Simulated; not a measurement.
We look at the formation energy of InP (P6₃/mmc) from the elements. Reaction: P (black phosphorus) + In (I4/mmm) → InP (P6₃/mmc). Negative: the products are lower in energy. The value is per atom of the solid.

InP (P6₃/mmc), 4 atoms in the cell; this is a structure built by hand that this text hasn't matched to a measured one, k-point mesh 12×12×4 on the run's own vectors.
```xyz
4
Lattice="4.4258 0.0000 0.0000 -2.2129 3.8328 0.0000 0.0000 0.0000 5.8169" Properties=species:S:1:pos:R:3 pbc="T T T"
In     0.0000     2.5552     1.4542
In     2.2129     1.2776     4.3627
P      0.0000     2.5552     4.3627
P      2.2129     1.2776     1.4542
```

P (black phosphorus, Cmce), 4 atoms in the cell, k-point mesh 10×8×10 on the run's own vectors. Conventional cell: a = 3.3227 Å, b = 10.1944 Å, c = 4.1607 Å, α = β = γ = 90.00°.

In (I4/mmm), 1 atom in the cell, k-point mesh 24×24×24 on the run's own vectors. Conventional cell: a = b = 3.3743 Å, c = 4.5822 Å, α = β = γ = 90.00°.

Plane-wave PAW calculations with the program, its default PAW set, cutoff 420 eV, 500 eV for r2SCAN. The structures are at rest with PBE+D3(BJ); other levels are single points on them. HSE06 runs on coarser k-point meshes, mended by the PBE difference between the two meshes. Some cells are metallic or hold partly filled levels, where a hybrid on a coarse mesh is less sure. Neutral cells; Fermi-Dirac smearing of at most 0.10 eV in the solids, energies taken to zero width. The lattices are those relaxed with PBE+D3(BJ), so at other levels the solids can be strained, which adds to the spread. A dispersion term (D3(BJ), or D4 for r2SCAN) was computed beside these levels and is taken off wherever the name lacks it. Nuclei at rest; no vibrational terms. The runs are scalar-relativistic, without spin-orbit coupling.

Levels: PBE, PBE+D3(BJ), PBEsol, r2SCAN, r2SCAN+D4, HSE06.

Do the levels agree on the sign?

too close to call: PBE (-0.01); uphill: PBE+D3(BJ) (0.04), PBEsol (0.03); downhill: r2SCAN (-0.12), r2SCAN+D4 (-0.11), HSE06 (-0.07) (values in eV/atom; within 0.02 eV/atom of zero counts as too close to call). The levels shown span 0.16 eV/atom, from r2SCAN (-0.12) to PBE+D3(BJ) (0.04). They disagree on the sign.
